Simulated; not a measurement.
The starting structures come from a database of crystals and need not be the phases stable at ambient conditions.

The first run of each system starts from parallel moments on all its atoms from V to Ni; any other order comes from its own run or couplings.

```
CELL_PARAMETERS angstrom
      3.90089     0.00000     0.00000
      0.00000     3.90089     0.00000
      0.00000     0.00000     3.90089
ATOMIC_POSITIONS crystal
  Sr 0.00000 0.00000 0.00000
  V  0.50000 0.50000 0.50000
  O  0.50000 0.00000 0.50000
  O  0.00000 0.50000 0.50000
  O  0.50000 0.50000 0.00000
```

Space group of this cell: Pm-3m, cubic perovskite. The cell is taken as given; by PBEsol+U its mean pressure is -7.9 GPa.

Signs of the converged moments (0: under 0.4 μB), in the order of the atoms: 0 + 0 0 0.

All runs by the program, plane waves and PAW, couplings at constrained moments in the imposed ferromagnetic order; the base is PBEsol+U (V 3.2 eV), and U stays unless a row says otherwise. Real SrVO3 is a paramagnetic metal without magnetic order, so the temperatures below belong to the imposed ferromagnetic state only.

The electrons break the cubic symmetry in all runs (shear stresses of about 1 GPa) but the one at lower U, which stays cubic. That row thus compares two electronic states and not the effect of U alone.

J is given for unit vectors with both (i,j) and (j,i) in the sum; positive is ferromagnetic.

```json
[
 {"run": "base (metal)", "moment of V2 (μB, in a sphere of 0.41 times the shortest bond)": "0.96", "J to V2 at 3.90 Å in the base (meV)": "19.3", "mean-field T (K)": "820", "Tyablikov T (K)": "450"},
 {"run": "LDA in place of PBEsol (metal)", "moment of V2 (μB, in a sphere of 0.41 times the shortest bond)": "?", "J to V2 at 3.90 Å in the base (meV)": "?", "mean-field T (K)": "?", "Tyablikov T (K)": "?"},
 {"run": "PBE in place of PBEsol (metal)", "moment of V2 (μB, in a sphere of 0.41 times the shortest bond)": "?", "J to V2 at 3.90 Å in the base (meV)": "19.2", "mean-field T (K)": "?", "Tyablikov T (K)": "?"},
 {"run": "U_eff moved by -1 eV (metal)", "moment of V2 (μB, in a sphere of 0.41 times the shortest bond)": "0.89", "J to V2 at 3.90 Å in the base (meV)": "19.2", "mean-field T (K)": "710", "Tyablikov T (K)": "280"},
 {"run": "lattice scaled by 0.98 (metal)", "moment of V2 (μB, in a sphere of 0.41 times the shortest bond)": "0.90", "J to V2 at 3.90 Å in the base (meV)": "20.9", "mean-field T (K)": "830", "Tyablikov T (K)": "400"}
]
```

Task: Some entries are withheld; supply them.

Result: 
- LDA in place of PBEsol (metal), moment of V2 (μB, in a sphere of 0.41 times the shortest bond): 0.93
- LDA in place of PBEsol (metal), J to V2 at 3.90 Å in the base (meV): 19.0
- LDA in place of PBEsol (metal), mean-field T (K): 770
- LDA in place of PBEsol (metal), Tyablikov T (K): 380
- PBE in place of PBEsol (metal), moment of V2 (μB, in a sphere of 0.41 times the shortest bond): 0.97
- PBE in place of PBEsol (metal), mean-field T (K): 840
- PBE in place of PBEsol (metal), Tyablikov T (K): 480
